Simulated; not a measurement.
Cell of (BeTe)10/(ZnSe)10 zinc blende (001) superlattice on ZnSe, with its geometry taken from a PBE run:

```
CELL_PARAMETERS angstrom
      4.05397     0.00000     0.00000
      0.00000     4.05397     0.00000
      0.00000     0.00000    56.70386
ATOMIC_POSITIONS crystal
  Be 0.00000 0.00000 0.99766
  Te 0.50000 0.00000 0.02243
  Be 0.50000 0.50000 0.04712
  Te 0.00000 0.50000 0.07189
  Be 0.00000 0.00000 0.09664
  Te 0.50000 0.00000 0.12139
  Be 0.50000 0.50000 0.14613
  Te 0.00000 0.50000 0.17087
  Be 0.00000 0.00000 0.19560
  Te 0.50000 0.00000 0.22033
  Be 0.50000 0.50000 0.24505
  Te 0.00000 0.50000 0.26977
  Be 0.00000 0.00000 0.29449
  Te 0.50000 0.00000 0.31921
  Be 0.50000 0.50000 0.34391
  Te 0.00000 0.50000 0.36862
  Be 0.00000 0.00000 0.39331
  Te 0.50000 0.00000 0.41801
  Be 0.50000 0.50000 0.44279
  Te 0.00000 0.50000 0.46711
  Zn 0.00000 0.00000 0.49656
  Se 0.50000 0.00000 0.52181
  Zn 0.50000 0.50000 0.54717
  Se 0.00000 0.50000 0.57242
  Zn 0.00000 0.00000 0.59770
  Se 0.50000 0.00000 0.62296
  Zn 0.50000 0.50000 0.64823
  Se 0.00000 0.50000 0.67349
  Zn 0.00000 0.00000 0.69875
  Se 0.50000 0.00000 0.72402
  Zn 0.50000 0.50000 0.74929
  Se 0.00000 0.50000 0.77457
  Zn 0.00000 0.00000 0.79984
  Se 0.50000 0.00000 0.82513
  Zn 0.50000 0.50000 0.85040
  Se 0.00000 0.50000 0.87570
  Zn 0.00000 0.00000 0.90097
  Se 0.50000 0.00000 0.92626
  Zn 0.50000 0.50000 0.95148
  Se 0.00000 0.50000 0.97704
```

Method: HSE06 (plane waves to 420 eV, PAW). Scalar-relativistic, without spin–orbit coupling. Its k-point mesh 4×4×1, Fermi–Dirac width 0.01 eV. HSE06 ran on meshes of its own (4×4×1); its edges and gaps are taken over the mesh and over extra points off it, mostly where PBE has its edges.

**Question.** Give the plane-averaged electrostatic potential energy of an electron along the normal (the smooth PAW potential), about its mean over the cell.

**Answer.** 
```
z (Å) | V (eV)
    0.000 | ######## -0.33
    0.443 | ######## -0.30
    0.886 | ################# 0.98
    1.477 | ######################### 2.37
    1.920 | ######## -0.34
    2.363 | ########## -0.07
    2.806 | ######### -0.28
    3.396 | ######## -0.37
    3.839 | ######################## 2.14
    4.282 | ######################### 2.36
    4.725 | ######## -0.34
    5.168 | ########## -0.05
    5.759 | ########## -0.08
    6.202 | ######## -0.38
    6.645 | ######################## 2.12
    7.088 | ######################### 2.36
    7.531 | ######## -0.34
    8.122 | ######### -0.24
    8.565 | ########## -0.08
    9.008 | ######## -0.38
    9.451 | ######################## 2.12
   10.041 | ################## 1.22
   10.484 | ######## -0.36
   10.927 | ######### -0.24
   11.370 | ########## -0.08
   11.813 | ######## -0.38
   12.404 | ############################# 2.98
   12.847 | ################## 1.21
   13.290 | ######## -0.36
   13.733 | ######### -0.24
   14.324 | ########## -0.11
   14.767 | ########### 0.03
   15.210 | ############################# 2.98
   15.653 | ################## 1.20
   16.096 | ######## -0.36
   16.686 | ######## -0.37
   17.129 | ########## -0.12
   17.572 | ########### 0.04
   18.015 | ############################# 2.99
   18.606 | ########### 0.16
   19.049 | ######### -0.15
   19.492 | ######## -0.37
   19.935 | ########## -0.12
   20.378 | ########### 0.06
   20.969 | ############################## 3.05
   21.412 | ########### 0.14
   21.855 | ######### -0.14
   22.298 | ######## -0.37
   22.741 | ######### -0.13
   23.331 | ################# 1.08
   23.774 | ############################## 3.04
   24.217 | ########### 0.12
   24.660 | ########## -0.13
   25.251 | ######## -0.32
   25.694 | ####### -0.45
   26.137 | ################### 1.29
   26.580 | ############################## 3.10
   27.023 | ############ 0.30
   27.614 | ######### -0.14
   28.057 |  -1.58
   28.500 | #### -1.05
   28.943 | ######## -0.39
   29.533 | ########### 0.16
   29.976 | ########## 0.02
   30.419 | ####### -0.53
   30.862 | # -1.49
   31.305 | ### -1.21
   31.896 | ######### -0.21
   32.339 | ########### 0.15
   32.782 | ########### 0.06
   33.225 | ####### -0.51
   33.816 |  -1.62
   34.259 | #### -0.95
   34.702 | ######## -0.32
   35.145 | ########### 0.13
   35.588 | ########### 0.09
   36.178 | ####### -0.57
   36.621 | # -1.54
   37.064 | ### -1.12
   37.507 | ######## -0.42
   37.950 | ########### 0.10
   38.541 | ########### 0.05
   38.984 | ####### -0.53
   39.427 | # -1.42
   39.870 | ## -1.29
   40.461 | ######### -0.25
   40.904 | ########### 0.15
   41.347 | ########### 0.08
   41.790 | ####### -0.48
   42.233 | ## -1.27
   42.823 | #### -1.03
   43.266 | ######## -0.36
   43.709 | ########### 0.12
   44.152 | ########### 0.11
   44.743 | ####### -0.54
   45.186 | # -1.48
   45.629 | ### -1.20
   46.072 | ####### -0.44
   46.515 | ########### 0.10
   47.106 | ########### 0.08
   47.549 | ####### -0.49
   47.992 | ## -1.33
   48.435 | ## -1.37
   49.025 | ######## -0.31
   49.468 | ########### 0.14
   49.911 | ########### 0.10
   50.354 | ######## -0.43
   50.797 | ### -1.16
   51.388 | ### -1.13
   51.831 | ######## -0.42
   52.274 | ########### 0.10
   52.717 | ########### 0.13
   53.160 | ######## -0.35
   53.751 | # -1.41
   54.194 | ## -1.30
   54.637 | ######## -0.44
   55.080 | ########## -0.05
   55.670 | ######### -0.24
   56.113 | ###### -0.73
   56.556 | ####### -0.48
```
